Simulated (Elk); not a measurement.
Elk run on YHg₂ (P6/mmm, 3 atoms in the cell): self-consistent single point.

Method: Elk with PBEsol, all-electron FP-LAPW, Elk's shipped species files, APW+lo basis with extra local orbitals.

The change in words: lattice scaled by 0.98. Reference geometry:
```
YHg2
1.0
    4.80153     0.00000     0.00000
   -2.40077     4.15825     0.00000
    0.00000     0.00000     3.43464
Y Hg
1 2
Direct
  0.00000   0.00000   0.00000
  0.33333   0.66667   0.50000
  0.66667   0.33333   0.50000
```

Reference input (self-consistent single point, DFT, PBEsol, all-electron FP-LAPW, Elk's shipped species files, APW+lo basis with extra local orbitals): xctype = 22; rgkmax = 7.5; swidth = 0.00499791 Ha; ngridk = 9 9 11; tforce = true; gmaxvr = 18 1/bohr; lmaxapw = 10; lmaxo = 8; nxlo = 2; lorbcnd = true; lradstp = 2; nrmtscf = 2. This run's input differs from it in these lines:

```diff
@@ -43,5 +43,5 @@
 avec
-    9.0735807978   -0.0000000787    0.0000000000
-   -4.5367903308    7.8579515136    0.0000000000
-    0.0000000000    0.0000000000    6.4905346059
+    8.8921088199    0.0000003214    0.0000000000
+   -4.4460546883    7.7007919706    0.0000000000
+    0.0000000000    0.0000000000    6.3607236492
```

Output (repeated stretches shortened):

```
│ Self-consistent loop started │
│ Loop number : 1 │
 total energy                :     -42682.6474741
│ Loop number : 2 │
 total energy                :     -42683.7127919
RMS change in Kohn-Sham potential (target) :   0.1837573877     (  0.1000000000E-05)
Absolute change in total energy (target)   :    1.065317748     (  0.1000000000E-03)
│ Loop number : 3 │
 total energy                :     -42688.0600934
RMS change in Kohn-Sham potential (target) :   0.1573448237     (  0.1000000000E-05)
Absolute change in total energy (target)   :    4.613630976     (  0.1000000000E-03)
│ Loop number : 4 │
   [... lines left out ...]
Absolute change in total energy (target)   :   0.1630796614E-03 (  0.1000000000E-03)
│ Loop number : 20 │
 total energy                :     -42696.7500338
RMS change in Kohn-Sham potential (target) :   0.8811800623E-07 (  0.1000000000E-05)
Absolute change in total energy (target)   :   0.1200335537E-03 (  0.1000000000E-03)
│ Loop number : 21 │
 total energy                :     -42696.7500181
RMS change in Kohn-Sham potential (target) :   0.3502271435E-07 (  0.1000000000E-05)
Absolute change in total energy (target)   :   0.1425130904E-04 (  0.1000000000E-03)
Convergence targets achieved

│ Loop number : 22 │

Energies :
 Fermi                       :     0.342001853034
 total energy                :     -42696.7500156

Density of states at Fermi energy :    44.44098667
 (states/Hartree/unit cell)

Estimated indirect band gap :   0.1526166506E-02
 from k-point     14 to k-point      7
Estimated direct band gap   :   0.9053902094E-02
 at k-point     57

Charges :
 core                        :    152.0000000
 valence                     :    47.00000000
 interstitial                :    5.174288284
 muffin-tins (core leakage)
  species :    1 (Y)
   atom    1                 :    36.80891268     (  0.9020420425E-05)
  species :    2 (Hg)
   atom    1                 :    78.50839952     (  0.3050484092E-03)
   atom    2                 :    78.50839952     (  0.3050484092E-03)
   [... lines left out ...]
   total force               :     0.00000000   -0.00000000    0.00000000
   total magnitude           :     0.00000000
  atom :    2
   Hellmann-Feynman          :     0.00000000   -0.00000000    0.00000000
   IBS                       :    -0.00000000    0.00000000    0.00000000
   total force               :    -0.00000000    0.00000000    0.00000000
   total magnitude           :     0.00000000
```

The run converged in 22 iterations. The count includes the last loop, which Elk runs after its targets are met. 

The starting cell comes from a database of computed structures (which also holds hypothetical and non-ambient phases and stackings), without a prior relaxation at this level. Its lattice was rescaled by a random factor within 2.5 % of one. For this run, on top of that: lattice scaled by 0.98. Spin-orbit coupling is off. Values depend on the basis (sphere radii, cutoffs, local orbitals), which need not be converged. The log's line on a gap gives a spacing of levels on this mesh, which the program prints for metals too.

Cost on one core of a shared machine: roughly 6 min.
